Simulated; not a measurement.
## Worked example: self-consistent single point of Ti₃Si (Fm-3m, 4 atoms in the cell) in the unnamed code

Level of theory: PBEsol, PAW files made with PBE (plane waves; the unnamed code).

Input as run:

Unnamed-code input:
```yaml
crystal:
  lattice:
    - [0.00000000, 3.21353100, 3.21353100]
    - [3.21353100, 0.00000000, 3.21353100]
    - [3.21353100, 3.21353100, 0.00000000]
  atoms:
    - { symbol: Ti, position: [0.75000000, 0.75000000, 0.75000000] }
    - { symbol: Ti, position: [0.25000000, 0.25000000, 0.25000000] }
    - { symbol: Ti, position: [0.00000000, 0.00000000, 0.00000000], spin: 1.0 }
    - { symbol: Si, position: [0.50000000, 0.50000000, 0.50000000] }
basis:
  ecutwfc: 420.0
kpoints:
  mp_grid:
    grid: [7, 7, 7]
hamiltonian:
  xc: pbesol
  pseudopotentials:
    paw: { folder: ./paw }
    kind: paw
magnetization:
  spin_polarized: true
scf:
  occupations:
    method: fermi_dirac
    width: 0.05
output:
  forces: true
  eigenvalues: true
  stress: true
```

The program printed (abridged):

```
WARN dft: RAYON_NUM_THREADS=1 ignored (pool sized by the plan → 1); use --threads N
Pseudopotentials: kind: paw
Pseudopotential: Ti, paw, valence charge 12
Pseudopotential: Si, paw, valence charge 4
Crystal: 4 atoms, lattice volume = 66.371 Å³
Basis set: ecut = 420 eV, 1291 PW (Γ), exchange–correlation on 64×64×64 points (8 copies of the dense FFT grid, shifted against one another)
Bands: 25, of which v1, the nominal top of the filled ones, is band 20 counted from 1 (19 counted from 0)
Symmetry: 48 space group operations
Space group: Fm-3m (ITA 225), of the structure as read, at distance tolerance 4.0e-5 Å
Magnetic group: BNS 225.116 (UNI 1618), of the structure as read, at distance tolerance 4.0e-5 Å
k-points: 20 of 343
PAW frozen core: Ti, regenerated for the run's functional, and the local potential with it
PAW frozen core: Si, regenerated for the run's functional, and the local potential with it
Initial density: superposition of atomic densities (chi_scale 0.1, normalization cell)
Starting moments: Σ|m| = 1 μB on 1 of 4 sites
Initial wavefunctions: pseudopotential atomic-orbital guess
Eigensolver: davidson
Functional: x = pbesol(κ = 0.804, μ = 0.12345679012345678), c = pbesol(β = 0.046)
SCF iter   1: F=—  HF=-8044.584487 eV  |F-HF|=—  |Δ(HF+E_count)|=         —  Δρ=3.21e-2 (↑3.21e-2 ↓2.47e-2)  dr2=1.60e0  dr2_m=1.12e-1  M=0.728 μB ∫|m|=0.773 μB  β_m=0.30  ethr=3.10e-3  ⟨swp⟩=5.8  Hψ=3849  notcnv=0
Mixer restart at iter 1: flushing history
all-band conjugate gradients solve this SCF's bands
preconditioner: auto → Kerker (q_TF=auto, 2.507 Å⁻¹)
spin=Collinear: Kerker preconditioning applied to the charge; magnetization (m = ρ↑ − ρ↓) channel mixes plain (no charge-response kernel on spin).
SCF iter   2: F=—  HF=-8044.353207 eV  |F-HF|=—  |Δ(HF+E_count)|=   2.31e-1  Δρ=1.84e-2 (↑1.84e-2 ↓1.58e-2)  dr2=5.98e-1  dr2_m=3.44e-2  M=0.992 μB ∫|m|=1.025 μB  β_m=0.50  ethr=3.10e-3  ⟨swp⟩=2.1  Hψ=1544  notcnv=0
SCF iter   3: F=—  HF=-8044.393990 eV  |F-HF|=—  |Δ(HF+E_count)|=   4.08e-2  Δρ=6.82e-3 (↑6.82e-3 ↓5.18e-3)  dr2=7.27e-2  dr2_m=9.22e-3  M=1.319 μB ∫|m|=1.362 μB  β_m=0.75  ethr=1.49e-3  ⟨swp⟩=2.7  Hψ=1670  notcnv=0
SCF iter   4: F=—  HF=-8044.432574 eV  |F-HF|=—  |Δ(HF+E_count)|=   3.86e-2  Δρ=4.90e-3 (↑4.90e-3 ↓2.26e-3)  dr2=3.76e-2  dr2_m=1.32e-3  M=1.387 μB ∫|m|=1.447 μB  β_m=0.60  ethr=1.82e-4  ⟨swp⟩=3.2  Hψ=1684  notcnv=0
SCF iter   5: F=—  HF=-8044.447750 eV  |F-HF|=—  |Δ(HF+E_count)|=   1.52e-2  Δρ=1.04e-3 (↑9.16e-4 ↓1.04e-3)  dr2=7.52e-4  dr2_m=4.19e-4  M=1.431 μB ∫|m|=1.496 μB  β_m=0.71  ethr=9.41e-5  ⟨swp⟩=2.6  Hψ=1663  notcnv=0
SCF iter   6: F=—  HF=-8044.448208 eV  |F-HF|=—  |Δ(HF+E_count)|=   4.58e-4  Δρ=6.86e-4 (↑6.86e-4 ↓6.16e-4)  dr2=7.45e-4  dr2_m=1.32e-4  M=1.465 μB ∫|m|=1.534 μB  β_m=0.86  ethr=1.88e-6  ⟨swp⟩=2.3  Hψ=1866  notcnv=0
SCF iter   7: F=—  HF=-8044.448925 eV  |F-HF|=—  |Δ(HF+E_count)|=   7.17e-4  Δρ=5.09e-4 (↑3.67e-4 ↓5.09e-4)  dr2=6.37e-5  dr2_m=1.09e-4  M=1.480 μB ∫|m|=1.552 μB  β_m=0.93  ethr=1.86e-6  ⟨swp⟩=2.0  Hψ=1271  notcnv=0
SCF iter   8: F=—  HF=-8044.449045 eV  |F-HF|=—  |Δ(HF+E_count)|=   1.20e-4  Δρ=3.96e-4 (↑3.96e-4 ↓1.86e-4)  dr2=1.18e-4  dr2_m=4.15e-5  M=1.498 μB ∫|m|=1.573 μB  β_m=0.96  ethr=1.59e-7  ⟨swp⟩=2.5  Hψ=1937  notcnv=0
SCF iter   9: F=—  HF=-8044.449056 eV  |F-HF|=—  |Δ(HF+E_count)|=   1.05e-5  Δρ=1.12e-4 (↑1.05e-4 ↓1.12e-4)  dr2=6.03e-7  dr2_m=7.01e-6  M=1.502 μB ∫|m|=1.578 μB  β_m=0.98  ethr=1.59e-7  ⟨swp⟩=2.0  Hψ=1298  notcnv=0
SCF iter  10: F=—  HF=-8044.449058 eV  |F-HF|=—  |Δ(HF+E_count)|=   2.63e-6  Δρ=2.55e-5 (↑2.55e-5 ↓2.03e-5)  dr2=5.57e-8  dr2_m=3.10e-7  M=1.507 μB ∫|m|=1.584 μB  β_m=0.99  ethr=1.51e-9  ⟨swp⟩=2.6  Hψ=1940  notcnv=0
SCF iter  11: F=—  HF=-8044.449058 eV  |F-HF|=—  |Δ(HF+E_count)|=   6.39e-8  Δρ=4.33e-6 (↑4.33e-6 ↓1.99e-6)  dr2=1.41e-8  dr2_m=4.48e-9  M=1.507 μB ∫|m|=1.584 μB  β_m=1.00  ethr=1.39e-10  ⟨swp⟩=2.1  Hψ=1779  notcnv=0
SCF iter  12: F=-8044.449058 eV  HF=-8044.449058 eV  |F-HF|=4.20e-9  |Δ(HF+E_count)|=  7.27e-10  Δρ=1.17e-6 (↑8.20e-7 ↓1.17e-6)  dr2=4.56e-9  dr2_m=3.13e-11  M=1.507 μB ∫|m|=1.584 μB  ethr=3.53e-11  ⟨swp⟩=1.6  Hψ=2575  notcnv=0
SCF 1 converged in 12 iterations: F = -8044.449058 eV  dr2 = 4.56e-9
SCF converged after 12 iterations
Magnetization: 1.5073 μB (20.7536 up, 19.2464 down)
Absolute magnetization: 1.5917 μB (∫|ρ↑−ρ↓|, with the PAW one-centre terms)
Spin contamination: 0.0456 ħ² per cell (⟨S²⟩ above its minimum at these occupations)
Per-site moments (μB) at R_I (Å): [(0.19389497772297612, 1.1479872862626344), (0.19389497772297604, 1.1479872862626346), (0.7946394384612786, 1.1479872862626344), (-0.028528772159229703, 1.1479872862626346)]
Free energy (F): -8044.449058 eV
Harris-Foulkes:  -8044.449058 eV  (|F-HF|=4.20e-9)
Internal energy: -8044.414321 eV  (E = F + TS)
E sigma→0 (E₀):  -8044.431690 eV
Entropy (-TS):   -0.034737 eV (-8.684 meV/atom)
Fermi energy:    12.553008 eV
--- Per-component energies (eV) ---
  E_band       = -466.735039
  E_kinetic    = 882.946086
  E_local      = -2898.370736  (includes V_loc(G=0)·N_el)
  E_nonlocal   = 209.186822
  E_hartree    = 1172.155407
  E_xc         = -401.047047
  E_vxc        = -482.053965  (∫ρ·V_xc dr)
  E_paw        = -3550.041236  (= ΣΔE_a)
  E_vpaw       = -522.754504  (= ΣTr[D̂ρ^β])
  E_aug_tail   = -0.000195  (compensation charges beyond the density's cutoff)
  E_ewald      = -3459.693135
  E_core_change = 0.449714  (= ΣΔE_core)
  E_smearing   = -0.034737  (= −TS)
  E_closure    = 0.000000  (closes the sum)
  Σ components = -8044.449058   (vs F -8044.449058, Δ=0.00e0)
--- Forces (eV/Å), atoms counted from 1 ---
  atom   1  Ti     0.00000000     0.00000000     0.00000000
   [... zero for the other atoms too ...]
  max |Σ_I F_I| component: 9.25e-18 eV/Å
--- Stress (GPa, compression-positive) ---
      -11.633361      -0.000000       0.000000
        0.000000     -11.633361       0.000000
       -0.000000       0.000000     -11.633361
  P = ⅓ Tr σ = -11.6334 GPa (-116.334 kbar)
  The stress holds the Pulay correction. Without it, at fixed plane waves, as pw.x and ABINIT print it: P = -11.6616 GPa
--- Band table (eV; the first three rows and the last of 40) ---
  k-point 0 ↑: bands = ["-44.0325", "-43.9435", "-43.7930", "-20.4753", "-20.4753", "-20.4753", "-20.4117", "-20.4117", "-20.4117", "-20.0877", "-20.0877", "-20.0877", "3.2662", "9.8244", "9.8244", "9.8244", "10.5714", "10.5714", "12.0928", [...]
  k-point 1 ↑: bands = ["-44.0253", "-43.9454", "-43.7985", "-20.5099", "-20.4977", "-20.4977", "-20.3930", "-20.3930", "-20.3618", "-20.1053", "-20.0842", "-20.0842", "3.4629", "9.3964", "9.7407", "9.7407", "10.8546", "10.8546", "11.9203", [...]
  k-point 2 ↑: bands = ["-44.0064", "-43.9508", "-43.8122", "-20.5298", "-20.5298", "-20.5270", "-20.3696", "-20.3696", "-20.3255", "-20.1297", "-20.0759", "-20.0759", "3.9818", "8.5233", "9.6780", "9.6780", "11.4029", "11.4029", "11.5991", [...]
  k-point 19 ↓: bands = ["-43.8035", "-43.8022", "-43.1555", "-20.3620", "-20.2885", "-20.2572", "-20.2214", "-20.1238", "-20.1125", "-19.5229", "-19.5040", "-19.4752", "4.8986", "8.7213", "8.8822", "9.9809", "11.0355", "12.1132", "12.1586", [...]
```

The run converged in 12 iterations.

The starting cell comes from a database of computed structures (which also holds hypothetical and non-ambient phases and stackings), without a prior relaxation at this level. This cubic cell is not the known tetragonal phase of Ti₃Si. Its lattice was rescaled by a random factor within 2.5 % of one. The run started with a moment on one of the three Ti atoms, and all three ended with parallel moments. Other magnetic orders and a non-magnetic state were not compared, so this need not be the ground state. With a pressure of about -12 GPa the cell is away from its equilibrium volume at this level. The unnamed code's pressure includes its estimate of the finite-basis (Pulay) stress.
